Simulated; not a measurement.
Start of a relaxation of Si/Si0.25Ge0.75 zinc blende (001) superlattice on Si (the alloy is one fixed pattern in a 16-atom cell, repeated, and so ordered):

```
CELL_PARAMETERS angstrom
      7.73808     0.00000     0.00000
      0.00000     7.73808     0.00000
      0.00000     0.00000    33.91281
ATOMIC_POSITIONS crystal
  Si 0.00000 0.00000 0.00000
  Si 0.00000 0.50000 0.00000
  Si 0.50000 0.00000 0.00000
  Si 0.50000 0.50000 0.00000
  Si 0.25000 0.00000 0.04030
  Si 0.25000 0.50000 0.04030
  Si 0.75000 0.00000 0.04030
  Si 0.75000 0.50000 0.04030
  Si 0.25000 0.25000 0.08061
  Si 0.25000 0.75000 0.08061
  Si 0.75000 0.25000 0.08061
  Si 0.75000 0.75000 0.08061
  Si 0.00000 0.25000 0.12091
  Si 0.00000 0.75000 0.12091
  Si 0.50000 0.25000 0.12091
  Si 0.50000 0.75000 0.12091
  Si 0.00000 0.00000 0.16122
  Si 0.00000 0.50000 0.16122
  Si 0.50000 0.00000 0.16122
  Si 0.50000 0.50000 0.16122
  Si 0.25000 0.00000 0.20152
  Si 0.25000 0.50000 0.20152
  Si 0.75000 0.00000 0.20152
  Si 0.75000 0.50000 0.20152
  Si 0.25000 0.25000 0.24183
  Si 0.25000 0.75000 0.24183
  Si 0.75000 0.25000 0.24183
  Si 0.75000 0.75000 0.24183
  Si 0.00000 0.25000 0.28213
  Si 0.00000 0.75000 0.28213
  Si 0.50000 0.25000 0.28213
  Si 0.50000 0.75000 0.28213
  Si 0.00000 0.00000 0.32244
  Si 0.00000 0.50000 0.32244
  Si 0.50000 0.00000 0.32244
  Si 0.50000 0.50000 0.32244
  Si 0.25000 0.00000 0.36274
  Si 0.25000 0.50000 0.36274
  Si 0.75000 0.00000 0.36274
  Si 0.75000 0.50000 0.36274
  Si 0.25000 0.25000 0.40304
  Si 0.25000 0.75000 0.40304
  Si 0.75000 0.25000 0.40304
  Si 0.75000 0.75000 0.40304
  Si 0.00000 0.25000 0.44335
  Si 0.00000 0.75000 0.44335
  Si 0.50000 0.25000 0.44335
  Si 0.50000 0.75000 0.44335
  Si 0.00000 0.00000 0.48365
  Ge 0.00000 0.50000 0.48365
  Si 0.50000 0.00000 0.48365
  Ge 0.50000 0.50000 0.48365
  Ge 0.25000 0.00000 0.52668
  Ge 0.25000 0.50000 0.52668
  Ge 0.75000 0.00000 0.52668
  Ge 0.75000 0.50000 0.52668
  Ge 0.25000 0.25000 0.56971
  Ge 0.25000 0.75000 0.56971
  Si 0.75000 0.25000 0.56971
  Ge 0.75000 0.75000 0.56971
  Ge 0.00000 0.25000 0.61274
  Ge 0.00000 0.75000 0.61274
  Ge 0.50000 0.25000 0.61274
  Si 0.50000 0.75000 0.61274
  Si 0.00000 0.00000 0.65577
  Ge 0.00000 0.50000 0.65577
  Si 0.50000 0.00000 0.65577
  Ge 0.50000 0.50000 0.65577
  Ge 0.25000 0.00000 0.69880
  Ge 0.25000 0.50000 0.69880
  Ge 0.75000 0.00000 0.69880
  Ge 0.75000 0.50000 0.69880
  Ge 0.25000 0.25000 0.74183
  Ge 0.25000 0.75000 0.74183
  Si 0.75000 0.25000 0.74183
  Ge 0.75000 0.75000 0.74183
  Ge 0.00000 0.25000 0.78486
  Ge 0.00000 0.75000 0.78486
  Ge 0.50000 0.25000 0.78486
  Si 0.50000 0.75000 0.78486
  Si 0.00000 0.00000 0.82788
  Ge 0.00000 0.50000 0.82788
  Si 0.50000 0.00000 0.82788
  Ge 0.50000 0.50000 0.82788
  Ge 0.25000 0.00000 0.87091
  Ge 0.25000 0.50000 0.87091
  Ge 0.75000 0.00000 0.87091
  Ge 0.75000 0.50000 0.87091
  Ge 0.25000 0.25000 0.91394
  Ge 0.25000 0.75000 0.91394
  Si 0.75000 0.25000 0.91394
  Ge 0.75000 0.75000 0.91394
  Ge 0.00000 0.25000 0.95697
  Ge 0.00000 0.75000 0.95697
  Ge 0.50000 0.25000 0.95697
  Si 0.50000 0.75000 0.95697
```

Level of theory: PBE (plane waves to 420 eV, PAW). Scalar-relativistic, without spin–orbit coupling. Its k-point mesh 4×4×1, Fermi–Dirac width 0.01 eV.

Held fixed: cell quantities a, b, angles; free forces relaxed under 0.025 eV/Å.

Problem. What does it relax into, and how much energy is released?

Solution. The energy falls by 0.402 eV, and the end has space group P1.

```
CELL_PARAMETERS angstrom
      7.73808     0.00000     0.00000
      0.00000     7.73808     0.00000
      0.00000     0.00000    33.84828
ATOMIC_POSITIONS crystal
  Si 0.99934 0.00086 0.99960
  Si 0.99934 0.49897 0.99914
  Si 0.50053 0.99690 0.99899
  Si 0.50053 0.50294 0.99852
  Si 0.25049 0.00030 0.03936
  Si 0.25050 0.49960 0.03907
  Si 0.74938 0.99934 0.03964
  Si 0.74938 0.50056 0.03935
  Si 0.25082 0.25021 0.07972
  Si 0.24991 0.74970 0.07962
  Si 0.74909 0.25021 0.07974
  Si 0.75001 0.74970 0.07999
  Si 0.99999 0.25011 0.11994
  Si 0.00030 0.74984 0.12016
  Si 0.49993 0.25011 0.12028
  Si 0.49963 0.74984 0.12017
  Si 0.00009 0.00018 0.16045
  Si 0.00009 0.49977 0.16046
  Si 0.49987 0.99990 0.16056
  Si 0.49986 0.50005 0.16057
  Si 0.24989 0.00007 0.20093
  Si 0.24989 0.49992 0.20088
  Si 0.75008 0.00002 0.20090
  Si 0.75007 0.49997 0.20085
  Si 0.24998 0.25021 0.24129
  Si 0.24993 0.74979 0.24126
  Si 0.75002 0.25021 0.24129
  Si 0.75007 0.74979 0.24126
  Si 0.00009 0.25037 0.28167
  Si 0.00004 0.74966 0.28164
  Si 0.49991 0.25037 0.28168
  Si 0.49996 0.74967 0.28165
  Si 0.00014 0.99995 0.32184
  Si 0.00014 0.50009 0.32222
  Si 0.49990 0.99999 0.32188
  Si 0.49990 0.50005 0.32226
  Si 0.24990 0.99983 0.36224
  Si 0.24990 0.50026 0.36279
  Si 0.75014 0.00013 0.36210
  Si 0.75014 0.49996 0.36266
  Si 0.24969 0.24884 0.40285
  Si 0.25000 0.75127 0.40308
  Si 0.75037 0.24883 0.40280
  Si 0.75008 0.75126 0.40268
  Si 0.00001 0.24662 0.44332
  Si 0.99906 0.75357 0.44322
  Si 0.50006 0.24658 0.44295
  Si 0.50102 0.75355 0.44320
  Si 0.99933 0.99973 0.48421
  Ge 0.99931 0.50047 0.48464
  Si 0.50079 0.00065 0.48393
  Ge 0.50081 0.49951 0.48434
  Ge 0.25066 0.99906 0.52579
  Ge 0.25069 0.50126 0.52813
  Ge 0.74947 0.00339 0.52649
  Ge 0.74944 0.49675 0.52882
  Ge 0.24964 0.24707 0.57030
  Ge 0.25409 0.75332 0.57145
  Si 0.75030 0.24694 0.57028
  Ge 0.74612 0.75312 0.57100
  Ge 0.99585 0.24507 0.61346
  Ge 0.99888 0.75481 0.61423
  Ge 0.50410 0.24524 0.61304
  Si 0.50134 0.75484 0.61416
  Si 0.99851 0.00037 0.65673
  Ge 0.99848 0.49959 0.65678
  Si 0.50160 0.99770 0.65563
  Ge 0.50164 0.50272 0.65562
  Ge 0.25142 0.99931 0.69753
  Ge 0.25156 0.50078 0.69972
  Ge 0.74864 0.00263 0.69859
  Ge 0.74848 0.49729 0.70079
  Ge 0.25075 0.24688 0.74215
  Ge 0.25415 0.75329 0.74320
  Si 0.74911 0.24679 0.74214
  Ge 0.74601 0.75314 0.74316
  Ge 0.99573 0.24460 0.78508
  Ge 0.99920 0.75508 0.78614
  Ge 0.50411 0.24470 0.78511
  Si 0.50094 0.75514 0.78611
  Si 0.99843 0.00065 0.82875
  Ge 0.99841 0.49913 0.82835
  Si 0.50153 0.99750 0.82779
  Ge 0.50155 0.50267 0.82729
  Ge 0.25129 0.99955 0.86969
  Ge 0.25149 0.50030 0.87112
  Ge 0.74862 0.00249 0.87087
  Ge 0.74840 0.49728 0.87230
  Ge 0.25100 0.24842 0.91397
  Ge 0.25400 0.75145 0.91472
  Si 0.74879 0.24841 0.91404
  Ge 0.74605 0.75137 0.91514
  Ge 0.99590 0.24888 0.95683
  Ge 0.00030 0.75092 0.95792
  Ge 0.50389 0.24886 0.95720
  Si 0.49974 0.75098 0.95790
```
